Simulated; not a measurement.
Starting structure for F on the 1x1 (110) surface of bcc Ta, one in a 2x2 cell, started at the site 'bridge Ta-Ta (span 3.3 Å)'.

```
CELL_PARAMETERS angstrom
      5.74873     0.00000     0.00000
     -1.91624     5.41995     0.00000
      0.00000     0.00000    26.50000
ATOMIC_POSITIONS crystal
  Ta 0.25000 0.25000 0.37115
  Ta 0.25000 0.75000 0.37115
  Ta 0.75000 0.25000 0.37115
  Ta 0.75000 0.75000 0.37115
  Ta 0.00000 0.00000 0.45545
  Ta 0.00000 0.50000 0.45545
  Ta 0.50000 0.00000 0.45545
  Ta 0.50000 0.50000 0.45545
  Ta 0.25000 0.25000 0.54455
  Ta 0.25000 0.75000 0.54455
  Ta 0.75000 0.25000 0.54455
  Ta 0.75000 0.75000 0.54455
  Ta 0.00000 0.00000 0.62885
  Ta 0.00000 0.50000 0.62885
  Ta 0.50000 0.00000 0.62885
  Ta 0.50000 0.50000 0.62885
  F  0.25000 0.25000 0.69073
```

Level of theory: PBE (plane waves to 420 eV, PAW).

Slab: 17 atoms, 6.8 Å thick at the start under the adsorbate (thin: gaps and levels are the slab's own); k 5x5x1, smearing 0.1 eV, dipole-corrected; 8 atoms held, the rest relaxed; symmetry of the start imposed; no spin, no spin-orbit, no U, no dispersion correction. Held atoms (counted from 1): 1, 2, 3, 4, 5, 6, 7, 8.

Task: Which atoms move most when this structure relaxes, how far, and what energy is gained?

Result: the energy falls by 0.31 eV. At the end F is bonded to 2 Ta at 2.20 Å, with 2 more Ta at 2.82 Å; the imposed symmetry keeps it from sliding off the bridge. In PBE this state lies 0.07 eV over the lowest of the starts that converged ('hollow Ta-Ta-Ta'). Moves over a fifth of the largest (Å, atoms counted from 1):

| atom | Δx | Δy | Δz |
|---|---|---|---|
| F17 | 0.00 | 0.00 | -0.21 |
| Ta13 | -0.03 | -0.05 | 0.06 |
| Ta16 | 0.03 | 0.05 | 0.06 |
| Ta14 | -0.06 | 0.04 | -0.02 |
| Ta15 | 0.06 | -0.04 | -0.02 |

Path of the relaxation:

```json
[
 {"step": "1", "E − E_final (eV)": "0.310", "largest force component (eV/Å)": "1.405"},
 {"step": "2", "E − E_final (eV)": "0.196", "largest force component (eV/Å)": "0.889"},
 {"step": "3", "E − E_final (eV)": "0.008", "largest force component (eV/Å)": "0.223"},
 {"step": "4", "E − E_final (eV)": "0.000", "largest force component (eV/Å)": "0.054"},
 {"step": "5", "E − E_final (eV)": "0.000", "largest force component (eV/Å)": "0.006"}
]
```
